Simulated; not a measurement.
The reference is LiTaO$_{3}$ (space group R3c, No. 161).

```
LiTaO3
1.0
    2.56833     1.48282     4.60031
   -2.56833     1.48282     4.60031
    0.00000    -2.96565     4.60031
Li Ta O
2 2 6
Direct
  0.70482   0.70482   0.70482
  0.20482   0.20482   0.20482
  0.98786   0.98786   0.98786
  0.48786   0.48786   0.48786
  0.62250   0.87186   0.26267
  0.87186   0.26267   0.62250
  0.26267   0.62250   0.87186
  0.76267   0.37186   0.12250
  0.37186   0.12250   0.76267
  0.12250   0.76267   0.37186
```

Cartesian axes are those of the cell as printed.

Calculations: r2SCAN, spin-orbit coupling left out.

The change: biaxial strain +1.44 %, plane normal [001], relaxed out of plane (Cartesian); in-plane vectors clamped, the third vector and the atoms free.

Task: Predict the new energy relative to the base and out-of-plane strain.

Result: The energy grows by 3.2 meV/atom; the out-of-plane strain amounts to -0.83 %.

Whether these cells are dynamically stable was not tested.
